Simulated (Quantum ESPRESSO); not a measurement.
A zone-centre phonon calculation of KMgH3 (Pm-3m, 5 atoms in the cell) with Quantum ESPRESSO.

Level of theory: LDA (PZ), GBRV 1.5 ultrasoft (LDA) pseudopotentials (plane waves; Quantum ESPRESSO).

```yaml
crystal:
  lattice:
    - [3.96816, 0.00000, 0.00000]
    - [0.00000, 3.96816, 0.00000]
    - [0.00000, 0.00000, 3.96816]
  atoms:
    - { symbol: K, position: [0.00000, 0.00000, 0.00000] }
    - { symbol: Mg, position: [0.50000, 0.50000, 0.50000] }
    - { symbol: H, position: [0.50000, 0.00000, 0.50000] }
    - { symbol: H, position: [0.00000, 0.50000, 0.50000] }
    - { symbol: H, position: [0.50000, 0.50000, 0.00000] }
```

Reference input (self-consistent single point, DFT, LDA (PZ), plane waves, GBRV 1.5 ultrasoft (LDA) pseudopotentials): ecutwfc = 40 Ry; ecutrho = 200 Ry; occupations = fixed; potentials = {K: k_lda_v1.4.uspp.F.UPF, Mg: mg_lda_v1.4.uspp.F.UPF, H: h_lda_v1.4.uspp.F.UPF}; K_POINTS = automatic 6 6 6 0 0 0; nbnd = 17; conv_thr = 1e-09 Ry; mixing_beta = 0.4. This run's input differs from it in these lines:

```diff
@@ -12,4 +12,4 @@
  ntyp = 3
- ecutwfc = 40
- ecutrho = 200
+ ecutwfc = 28
+ ecutrho = 140
  occupations = 'fixed'
```

Step 2 (ph.x):

```fortran
phonons at the zone centre
&inputph
 prefix = 'run'
 outdir = './tmp/'
 tr2_ph = 1.0d-14
 fildyn = 'dyn.G'
 epsil = .true.
/
0.0 0.0 0.0
```

Step 3 (dynmat.x):

```fortran
&input
 fildyn = 'dyn.G'
 asr = 'crystal'
/
```

Log, with long lists cut:

Output of step 1:

```
     Self-consistent Calculation

     iteration #  1     ecut=    28.00 Ry     beta= 0.40

     total energy              =    -185.50687963 Ry
     estimated scf accuracy    <       0.67389952 Ry

     iteration #  2     ecut=    28.00 Ry     beta= 0.40

     total energy              =    -185.52361508 Ry
     estimated scf accuracy    <       0.08129970 Ry

     iteration #  3     ecut=    28.00 Ry     beta= 0.40

     total energy              =    -185.54043863 Ry
     estimated scf accuracy    <       0.00246727 Ry

   [... 9 blocks of this kind left out ...]

     iteration # 13     ecut=    28.00 Ry     beta= 0.40

     total energy              =    -185.54141533 Ry
     estimated scf accuracy    <          3.2E-09 Ry

     iteration # 14     ecut=    28.00 Ry     beta= 0.40
     End of self-consistent calculation

     highest occupied, lowest unoccupied level (ev):     3.2305    5.4201

!    total energy              =    -185.54141533 Ry
     estimated scf accuracy    <          2.9E-11 Ry

     convergence has been achieved in  14 iterations

     Forces acting on atoms (cartesian axes, Ry/au):

     atom    1 type  1   force =     0.00000000    0.00000000    0.00000000
   [... zero for the other atoms too ...]

     Total force =     0.000000     Total SCF correction =     0.000000

          total   stress  (Ry/bohr**3)                   (kbar)     P=      -99.14
  -0.00067392   0.00000000   0.00000000          -99.14        0.00        0.00
   0.00000000  -0.00067392   0.00000000            0.00      -99.14        0.00
   0.00000000   0.00000000  -0.00067392            0.00        0.00      -99.14

   JOB DONE.
```

Output of step 2:

```
     Reading xml data from directory:

     ./tmp/run.save/

     G-vector sticks info
     --------------------
     sticks:   dense  smooth     PW     G-vecs:    dense   smooth      PW
     Sum         621     497    161                11753     8385    1551

     Reading collected, re-writing distributed wavefunctions in ./tmp/

     Number and degeneracy of irreps per q-point
       N         xq(1)         xq(2)         xq(3)   N irreps
       1   0.000000000   0.000000000   0.000000000       5
        3   3   3   3   3

     Calculation of q =    0.0000000   0.0000000   0.0000000

     phonons at the zone centre

     bravais-lattice index     =            0
     lattice parameter (alat)  =       7.4987  a.u.
     unit-cell volume          =     421.6617 (a.u.)^3
   [... lines left out ...]

     Mode symmetry, O_h (m-3m)  point group:

     Electric field:
     Dielectric constant
     Born effective charges as d Force / d E

     Atomic displacements:
     There are    5 irreducible representations

     Representation     1      3 modes -  To be done

     Representation     2      3 modes -  To be done

     Representation     3      3 modes -  To be done

     Representation     4      3 modes -  To be done

     Representation     5      3 modes -  To be done

     Alpha used in Ewald sum =   1.4000
     Electric Fields Calculation

      iter #   1   av.it.:   7.0
      thresh= 1.000E-02 alpha_mix =  0.700 |ddv_scf|^2 =  4.783E-08

      iter #   2   av.it.:  13.1
      thresh= 2.187E-05 alpha_mix =  0.700 |ddv_scf|^2 =  8.642E-09

   [... 3 blocks of this kind left out ...]

      iter #   6   av.it.:  12.4
      thresh= 4.741E-08 alpha_mix =  0.700 |ddv_scf|^2 =  2.558E-15

     End of electric fields calculation
          Dielectric constant in cartesian axis

          (       3.799406544       0.000000000       0.000000000 )
          (       0.000000000       3.799406544       0.000000000 )
          (       0.000000000       0.000000000       3.799406544 )

          Effective charges (d Force / dE) in cartesian axis without acoustic sum rule applied (asr)

           atom    1  K     Mean Z*:        0.97136
      Ex  (        0.97136        0.00000        0.00000 )
      Ey  (        0.00000        0.97136        0.00000 )
      Ez  (        0.00000        0.00000        0.97136 )
           atom    2  Mg    Mean Z*:        2.15158
      Ex  (        2.15158        0.00000        0.00000 )
      Ey  (        0.00000        2.15158        0.00000 )
      Ez  (        0.00000        0.00000        2.15158 )
           atom    3  H     Mean Z*:       -0.94460
   [... lines left out ...]
     freq (   15) =      36.010499 [THz] =    1201.180941 [cm-1]
 **************************************************************************

     Mode symmetry, O_h (m-3m)  point group:

     freq (   1-   3) =        -13.9  [cm-1]   --> T_1u G_15  G_4- I
     freq (   4-   6) =        185.9  [cm-1]   --> T_1u G_15  G_4- I
     freq (   7-   9) =        578.2  [cm-1]   --> T_1u G_15  G_4- I
     freq (  10-  12) =        624.7  [cm-1]   --> T_2u G_25  G_5-
     freq (  13-  15) =       1201.2  [cm-1]   --> T_1u G_15  G_4- I
   JOB DONE.
```

Output of step 3:

```
     diagonalizing the dynamical matrix ...

 q =      0.00000000     0.00000000     0.00000000
 **************************************************************************
     freq (    1) =      -0.000000 [THz] =      -0.000016 [cm-1]
 (  0.104156   0.000000     0.434889   0.000000    -0.004771   0.000000   )
 (  0.104156   0.000000     0.434889   0.000000    -0.004771   0.000000   )
 (  0.104156   0.000000     0.434889   0.000000    -0.004771   0.000000   )
 (  0.104156   0.000000     0.434889   0.000000    -0.004771   0.000000   )
 (  0.104156   0.000000     0.434889   0.000000    -0.004771   0.000000   )
     freq (    2) =      -0.000000 [THz] =      -0.000013 [cm-1]
 (  0.434914   0.000000    -0.104163   0.000000    -0.000171   0.000000   )
   [... lines left out ...]
     freq (   15) =      35.983923 [THz] =    1200.294462 [cm-1]
 (  0.000104   0.000000    -0.002201   0.000000    -0.000000   0.000000   )
 (  0.000946   0.000000    -0.020060   0.000000     0.000000   0.000000   )
 (  0.009213   0.000000     0.959720   0.000000    -0.000000   0.000000   )
 ( -0.045266   0.000000    -0.195333   0.000000     0.000000   0.000000   )
 (  0.009213   0.000000    -0.195333   0.000000    -0.000000   0.000000   )
 **************************************************************************
```

The run converged in 14 iterations. 

Summary of the result:
| Item | Value |
|---|---|
| Free energy E − TS | -2524.4196 eV |
| Top of the valence band (on the code's own zero) | 3.23 eV |
| Gap on the k-point mesh | 2.19 eV |
| Pressure (mostly an artefact of the low cutoff; -2.24 GPa at 40 Ry) | -9.91 GPa |
| Zone-centre frequencies after the acoustic sum rule (cm⁻¹; negative means imaginary) | 0, 0, 0, 186, 186, 186, 579, 579, 579, 625, 625, 625, 1200, 1200, 1200 |
| ε∞ at this k-point mesh, which may be far from converged in small-gap cells (xx, yy, zz) | 3.80, 3.80, 3.80 |
| Born charges at this mesh, after the acoustic sum rule (mean of the diagonal, e) | K 0.91, Mg 2.09, H -1.00, H -1.00, H -1.00 |

The starting cell comes from a database of computed structures (which also holds hypothetical and non-ambient phases and stackings), without a prior relaxation at this level. Its lattice was rescaled by up to half a per cent. The frequencies listed for the zone centre hold no LO-TO term.
